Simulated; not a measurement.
Take Nb in the bcc (W type) structure (space group Im-3m, No. 229; relaxed with 0.1 eV smearing) as the base.

```
CELL_PARAMETERS angstrom
     -1.65223     1.65223     1.65223
      1.65223    -1.65223     1.65223
      1.65223     1.65223    -1.65223
ATOMIC_POSITIONS crystal
  Nb 0.00000 0.00000 0.00000
```

Cartesian axes are those of the cell as printed.

The values are results of Kohn–Sham DFT with the r2SCAN functional, run with PAW and 500 eV plane waves, scalar-relativistic without spin-orbit coupling, not measurements.

Before the change:

The pressure is 0.0 GPa.

Now apply this change: biaxial strain −0.83 %, plane normal [111], relaxed out of plane (Cartesian); in-plane vectors clamped, the third vector and the atoms free.

**Question.** Estimate the effect on the ratio −ε⊥/ε∥ and pressure.

**Answer.** The ratio −ε⊥/ε∥ amounts to 1.72; the pressure (mean of the normal stresses, compression positive) goes from zero to 0.4 GPa.

Stability against distortions was not tested. The final runs are not spin-polarised.
